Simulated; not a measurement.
Start from WSe$_{2}$ in the 2H-MoS2 type structure (space group P6_3/mmc, No. 194; a = 3.2790 Å, c = 12.7858 Å; layered, stacked along the Cartesian z axis).

All numbers come from PBE-D3(BJ)/PAW, spin-orbit coupling left out, earlier PAW set.

For the base:

The band gap is 0.87 eV.

It is then changed as follows: the layers are restacked (two layers a cell, second shifted by a/√3 one way, start P-6m2; a/√3 is a third of the long diagonal of a hexagonal layer's cell, and shifts in brackets are in units of the in-plane vectors) and relaxed.

Starting cell:

```
CELL_PARAMETERS angstrom
     -1.63949    -2.83969     0.00000
     -1.63949     2.83969     0.00000
      0.00000     0.00000   -12.78582
ATOMIC_POSITIONS crystal
  Se 0.66667 0.33333 0.00000
  W  0.33333 0.66667 0.86827
  Se 0.66667 0.33333 0.73654
  Se 0.00000 0.00000 0.50000
  W  0.66667 0.33333 0.36827
  Se 0.00000 0.00000 0.23654
```

Task: How does this affect the band gap?

Result: The band gap increases by 0.04 eV (0.87 eV → 0.91 eV).

Task: What happens to the energy relative to the base?

Result: The energy rises by 2 meV/atom.

With W present, leaving out spin-orbit coupling can change the band edges. Whether these cells are dynamically stable was not tested.
